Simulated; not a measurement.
# Al (fcc): a set of computed energy differences

All numbers come from an electronic-structure code, plane waves with PAW, the program's default PAW set, cutoff 420 eV. The structures are at rest with PBE, within the held lattices; other levels are single points on them. Neutral cells; Fermi-Dirac smearing of at most 0.10 eV in the solids, energies taken to zero width. The lattices are those relaxed with PBE, so at other levels the solids can be strained, which adds to the spread. Larger cells are relaxed from a start prepared with the learned potential CHGNet, on a coarser mesh till forces fall under 0.03 eV/Å, which some starts already meet. A dispersion term (D3(BJ), or D4 for r2SCAN) was computed beside these levels and is taken off wherever the name lacks it. The PAW files were made for PBE and serve at the other functionals too. Space groups of crystals are read within 0.01 Å. Nuclei at rest; no vibrational terms. Cells are local rest points, mostly with their start's symmetry. Spin states are those reached from the starting moments, not proven ground states. No correction for cell size. For some rows: mesh and cell size may move defect energies by 0.1 eV or more. For some rows a cell is symmetric and got no random move, so less symmetric positions weren't tried.

vac_X is an empty X site, X_Y an X atom on a Y site (so V_Al is a vanadium atom on an Al site), X_i an atom off the sites; brackets name the cell and the reservoirs that each value is measured against.

### Configurations in cells of Al (fcc) (eV)

Each row is the first configuration less the second in one cell.

```tsv
system	PBE	PBEsol	RPBE	LDA
Al:Co_Al + vac_Al (3.0 Å apart) less Al:Co_Al + vac_Al (3.9 Å apart)	0.04	0.03	0.04	0.02
Al:V_Al + vac_Al (3.0 Å apart) less Al:V_Al + vac_Al (4.0 Å apart)	0.33	0.33	0.34	0.33
```

With PBE the lowest row is that with cobalt (0.04) and the highest that with vanadium (0.33). PBEsol differs from PBE by -0.01 on average (median -0.01, two rows), most for cobalt (-0.01). RPBE differs from PBE by 0.01 on average (median 0.01, two rows), most for vanadium (0.01). LDA differs from PBE by -0.01 on average (median -0.01, two rows), most for cobalt (-0.02).

### Defect reactions in Al (fcc) (eV)

Each row is products less reactants, the perfect crystal making up the balance.

```json
[
 {"system": "[Co_Al] → [Co_Al + vac_Al; 3.0 Å apart]", "PBE": "0.69", "PBEsol": "0.83", "RPBE": "0.64", "LDA": "0.82"},
 {"system": "[V_Al] → [V_Al + vac_Al; 3.0 Å apart]", "PBE": "0.96", "PBEsol": "1.11", "RPBE": "0.90", "LDA": "1.11"}
]
```

With PBE the lowest row is that with cobalt (0.69) and the highest that with vanadium (0.96). PBEsol differs from PBE by 0.15 on average (median 0.15, two rows), most for vanadium (0.15). RPBE differs from PBE by -0.05 on average (median -0.05, two rows), most for vanadium (-0.06). LDA differs from PBE by 0.14 on average (median 0.14, two rows), most for vanadium (0.15).

### Uncharged defects in Al (fcc) (eV)

Each row is a formation energy against the perfect crystal and the reservoirs in brackets; X_Y is an X atom on a Y site, so V_Al is a vanadium atom on an Al site.

```
system                        PBE  PBEsol   RPBE    LDA
--------------------------  -----  ------  -----  -----
V_Al (64 sites; V (bcc))    -0.54   -0.44  -0.61  -0.38
Co_Al (64 sites; Co (hcp))  -0.53   -0.39  -0.61  -0.32
```

PBEsol differs from PBE by 0.12 on average (median 0.12, two rows), most for Co_Al (64 sites; Co (hcp)) (0.14). RPBE differs from PBE by -0.07 on average (median -0.07, two rows), most for Co_Al (64 sites; Co (hcp)) (-0.08). LDA differs from PBE by 0.19 on average (median 0.19, two rows), most for Co_Al (64 sites; Co (hcp)) (0.21).
